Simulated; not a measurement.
A 64-atom cell of Eu on the Al site in zinc-blende AlN, charge −1, off equilibrium (a step of a relaxation). Computed with PBE, PAW (plane waves to 420 eV). 2×2×2 shifted k-points, spin-polarised from a moment of 7 μB. The relaxation began from host sites, with small random moves. Other starts of this defect can end lower.

```
64
Lattice="8.806 0.000 0.000 0.000 0.000 -8.806 0.000 8.806 0.000" Properties=species:S:1:pos:R:3 pbc="T T T"
Eu     0.026     0.029    -0.046
Al    -0.008     2.216    -2.144
Al     2.214     2.182    -0.055
Al     2.224     0.046    -2.170
N      1.073     3.251    -1.113
N      1.071     1.061    -3.269
N      3.330     1.116    -1.152
N      3.310     3.298    -3.300
Al    -0.001     4.395     0.003
Al     0.040     6.568    -2.177
Al     2.176     6.595    -0.054
Al     2.210     4.404    -2.203
N      1.131     7.657    -1.083
N      1.109     5.505    -3.305
N      3.293     5.505    -1.101
N      3.297     7.708    -3.295
Al    -0.004    -0.007    -4.398
Al    -0.021     2.148    -6.588
Al     2.210     2.204    -4.402
Al     2.145    -0.017    -6.594
N      1.099     3.306    -5.496
N      1.133     1.144    -7.732
N      3.299     1.108    -5.508
N      3.299     3.298    -7.713
Al    -0.002     4.404    -4.412
Al    -0.015     6.548    -6.619
Al     2.193     6.606    -4.401
Al     2.194     4.404    -6.609
N      1.129     7.666    -5.468
N      1.082     5.493    -7.649
N      3.297     5.502    -5.511
N      3.320     7.649    -7.712
Al     4.409     0.005     0.005
Al     4.403     2.211    -2.201
Al     6.578     2.219    -0.051
Al     6.657    -0.019    -2.224
N      5.510     3.308    -1.104
N      5.506     1.093    -3.305
N      7.765     1.099    -1.099
N      7.713     3.308    -3.303
Al     4.405     4.395     0.003
Al     4.410     6.604    -2.195
Al     6.648     6.564    -0.004
Al     6.609     4.406    -2.209
N      5.557     7.731    -1.090
N      5.503     5.513    -3.304
N      7.646     5.502    -1.093
N      7.698     7.654    -3.271
Al     4.402     0.005    -4.396
Al     4.399     2.199    -6.612
Al     6.608     2.209    -4.407
Al     6.622     0.009    -6.662
N      5.504     3.303    -5.495
N      5.554     1.076    -7.728
N      7.724     1.049    -5.528
N      7.716     3.361    -7.705
Al     4.399     4.403    -4.395
Al     4.411     6.608    -6.606
Al     6.609     6.601    -4.410
Al     6.603     4.404    -6.596
N      5.508     7.706    -5.496
N      5.502     5.510    -7.712
N      7.703     5.508    -5.512
N      7.720     7.655    -7.676
```

Question: Which atoms (counted from 1) feel the largest forces, and how much energy is released by the end of this relaxation?

Answer: 
```csv
atom,Fx,Fy,Fz,size (eV/Å)
N39,-7.23,6.17,-5.99,11.23
N13,4.37,-4.14,-5.30,8.02
N22,4.33,4.04,5.01,7.76
N64,-3.57,-3.30,3.15,5.79
Eu1,0.15,-2.77,3.15,4.20
N5,0.95,1.63,0.30,1.91
```
Relaxation lowers the energy by 5.64 eV.
